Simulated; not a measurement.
Starting structure for a constructed model of the (0001) surface of hcp Ru, (√3x√3)R30° surface alloy, Sn on one Ru site of the top plane (bottom of the slab: a bare face, its two planes held).

```xyz
18
Lattice="4.0821 2.3568 0.0000 -4.0821 2.3568 0.0000 0.0000 0.0000 27.0000" Properties=species:S:1:pos:R:3 pbc="T T T"
Ru     1.3607     0.7856     8.1407
Ru     0.0000     3.1424     8.1407
Ru    -1.3607     0.7856     8.1407
Ru     0.0000     1.5712    10.2872
Ru     2.7214     1.5712    10.2872
Ru    -2.7214     1.5712    10.2872
Ru     1.3607     0.7856    12.4337
Ru     0.0000     3.1424    12.4337
Ru    -1.3607     0.7856    12.4337
Ru     0.0000     1.5712    14.5803
Ru     2.7214     1.5712    14.5803
Ru    -2.7214     1.5712    14.5803
Ru     1.3607     0.7856    16.7268
Ru     0.0000     3.1424    16.7268
Ru    -1.3607     0.7856    16.7268
Sn     0.0000     1.5712    18.8593
Ru     2.7214     1.5712    18.8593
Ru    -2.7214     1.5712    18.8593
```

These are PBE (plane waves to 420 eV, PAW) values and carry that method's errors.

Slab: 18 atoms, 10.7 Å thick at the start with caps and adatoms (thin: gaps and levels are the slab's own); k 9x9x1, smearing 0.1 eV, dipole-corrected; 6 atoms held, the rest relaxed; held to the start's symmetry, so lower structures may exist; no spin, no spin-orbit, no U. Held atoms (counted from 1): 1, 2, 3, 4, 5, 6.

Question: Which atoms move most when this structure relaxes, how far, and what energy is gained?

Answer: the energy falls by 0.68 eV. It is one candidate, not shown to be the stable structure of the face. Moves over a fifth of the largest (Å, atoms counted from 1):

```
atom    Δx    Δy    Δz
----  ----  ----  ----
Sn16  0.00  0.00  0.56
```

Path of the relaxation:

```csv
step,E − E_final (eV),largest force component (eV/Å)
1,0.678,2.989
2,0.195,1.074
3,0.038,0.396
4,0.006,0.201
5,0.001,0.059
6,0.000,0.013
```
